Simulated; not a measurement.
A calculation on TiO2 (I4₁/amd, No. 141, 6 atoms in the cell; start mp-34688; metastable phase) returned lattice constant a 3.770 Å, lattice parameter c 9.552 Å, cohesive energy 7.34 eV/atom.

Problem. Which level of theory produced these numbers?
A. PBE-D3(BJ)
B. PBEsol
C. LDA
D. r²SCAN

Solution. B, PBEsol

The others give: r²SCAN 3.778 Å, 9.584 Å, 6.78 eV/atom; PBE-D3(BJ) 3.787 Å, 9.573 Å, 7.11 eV/atom; LDA 3.740 Å, 9.455 Å, 8.10 eV/atom.

Unless a cell is named, each level is at its own relaxed cell (LDA 11.02, PBE-D3(BJ) 11.44, PBEsol 11.31, r²SCAN 11.40 Å³/atom).

Caveats: the relaxation could not lower the start's symmetry, so the cell can be a saddle point above a distorted one (r²SCAN, PBE-D3(BJ), LDA, PBEsol). The program's density-functional and Hartree–Fock values are scalar-relativistic unless marked +SOC, with PAW data made under PBE.

A start named mp-… is a Materials Project structure, which need not be a measured phase.
